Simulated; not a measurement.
CO on several surfaces, at the site that PBE finds strongest, against CO(g): adsorption energy (eV) by functional, in the program (plane waves, PAW). All structures are PBE's; the other columns are single points with references at the same level. No spin-orbit coupling, Hubbard U or dispersion.

| system | PBE | RPBE | r2SCAN |
|---|---|---|---|
| fcc Pt (111), hollow Pt-Pt-Pt over Pt at depth 4.6 Å, 27 Å² an adsorbate | -1.67 | -1.30 | -1.81 |
| fcc Pd (111), hollow Pd-Pd-Pd over Pd at depth 4.5 Å, 27 Å² an adsorbate | -1.99 | -1.59 | -2.18 |
| hcp Ru (0001), top Ru, 26 Å² an adsorbate | -1.90 | -1.62 | -2.03 |
| fcc Cu (111), hollow Cu-Cu-Cu over Cu at depth 4.1 Å, 23 Å² an adsorbate | -0.75 | -0.38 | -0.87 |
| bcc Mo (110), hollow Mo-Mo-Mo, 28 Å² an adsorbate | -1.79 | -1.48 | -1.89 |
| fcc Cu (100), bridge Cu-Cu, 26 Å² an adsorbate | -0.86 | -0.53 | -0.97 |

The rows are a random draw from the class, without slabs that broke up, higher cuts of a face and adsorbates that left their site. Mean shift from PBE over these rows: RPBE 0.34 eV (from 0.28 to 0.40, 6 rows); r2SCAN -0.13 eV (from -0.19 to -0.10, 6 rows).

The program is an electronic-structure code.
